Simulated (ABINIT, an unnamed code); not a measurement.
An unnamed-code input for a self-consistent single point of YMg6Al (Amm2, 8 atoms in the cell) (DFT, PBEsol, plane waves, PAW files made with PBE):

Unnamed-code input:
```yaml
# YMg6Al
crystal:
  lattice:
    - [4.917581, 0.000000, 0.000000]
    - [0.000000, 3.226003, 5.548069]
    - [0.000000, -3.226003, 5.548069]
  atoms:
    - { symbol: Y, position: [0.000000, 0.674010, 0.674010] }
    - { symbol: Mg, position: [0.500000, 0.322920, 0.838280] }
    - { symbol: Mg, position: [0.500000, 0.838280, 0.322920] }
    - { symbol: Mg, position: [0.500000, 0.332550, 0.332550] }
    - { symbol: Mg, position: [0.000000, 0.161590, 0.675230] }
    - { symbol: Mg, position: [0.000000, 0.675230, 0.161590] }
    - { symbol: Mg, position: [0.000000, 0.164500, 0.164500] }
    - { symbol: Al, position: [0.500000, 0.830910, 0.830910] }
kpoints:
  mp_grid: { grid: [4, 3, 3] }
hamiltonian:
  xc: pbesol
  pseudopotentials: { paw: { folder: ./paw }, kind: paw }
scf:
  occupations: { method: gaussian, width: 0.1 eV }
output:
  forces: true
  eigenvalues: true
  stress: true
```

Translate this input to ABINIT.

One input that does it (others would too):

```
# YMg6Al, PseudoDojo nc-sr-04 PBEsol standard
pp_dirpath "./"
pseudos "Y.upf, Mg.upf, Al.upf"
acell 4.9175810000 6.4178006345 6.4178006345 Angstrom
rprim
         1.0000000000    0.0000000000    0.0000000000
         0.0000000000    0.5026648822    0.8644813568
         0.0000000000   -0.5026648822    0.8644813568
natom 8
ntypat 3
znucl 39 12 13
typat 1 2 2 2 2 2 2 3
xcart
         0.0000000000    0.0000000000    7.4789079734
         2.4587905000   -1.6625529061    6.4424177228
         2.4587905000    1.6625529061    6.4424177228
         2.4587905000    0.0000000000    3.6900206919
         0.0000000000   -1.6570041809    4.6427351006
         0.0000000000    1.6570041809    4.6427351006
         0.0000000000    0.0000000000    1.8253147010
         2.4587905000    0.0000000000    9.2198920256
      Angstrom
ecut 84 Ry
occopt 7
tsmear 0.1 eV
nband 47
kptopt 1
ngkpt 4 3 3
nshiftk 1
shiftk 0 0 0
nstep 60
toldfe 1.0e-09
prtwf 0
prtden 0
enunit 2
```

Basis settings and potentials, where a program has them, do not carry over. This input uses DFT, PBEsol, plane waves, norm-conserving pseudopotentials (PseudoDojo nc-sr-04 PBEsol standard).

The starting cell comes from a database of computed structures (which also holds hypothetical and non-ambient phases and stackings), without a prior relaxation at this level. For this run, on top of that: lattice scaled by 0.98.
